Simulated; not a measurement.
CsSnI3, response to strain

The reference is CsSnI$_{3}$ in the cubic perovskite structure (space group Pm-3m, No. 221).

```
CsSnI3
1.0
    6.27131     0.00000     0.00000
    0.00000     6.27131     0.00000
    0.00000     0.00000     6.27131
Cs Sn I
1 1 3
Direct
  0.00000   0.00000   0.00000
  0.50000   0.50000   0.50000
  0.50000   0.00000   0.50000
  0.00000   0.50000   0.50000
  0.50000   0.50000   0.00000
```

Cartesian axes are those of the cell as printed.

Strains are applied to the cell and any free atomic positions relax; under biaxial strain the out-of-plane vector relaxes too.

Calculations: PBE, no spin-orbit coupling.

```tsv
variant	hole mass	out-of-plane strain	band gap
base	0.048 mₑ (at R)	–	0.45 eV
biaxial strain −2.50 %, plane normal [111], relaxed out of plane	–	+3.57 %	0.36 eV
biaxial strain −2.00 %, plane normal [111], relaxed out of plane	0.043 mₑ (at R)	+2.95 %	0.38 eV
biaxial strain −1.50 %, plane normal [111], relaxed out of plane	0.044 mₑ (at R)	+2.29 %	0.40 eV
biaxial strain −1.00 %, plane normal [111], relaxed out of plane	0.046 mₑ (at R)	+1.69 %	0.42 eV
biaxial strain −0.50 %, plane normal [111], relaxed out of plane	0.048 mₑ (at R)	…	0.45 eV
```

Task: Fill in the withheld entries from the trend.

Result: 
- biaxial strain −0.50 %, plane normal [111], relaxed out of plane, out-of-plane strain: +1.09 %

With I present, leaving out spin-orbit coupling can change the band edges. Masses are band curvatures over ±0.01 Å⁻¹ around the edge. Whether these cells are dynamically stable was not tested. Many cubic perovskites are stable only at high temperature; tilts and polar distortions were not tested.
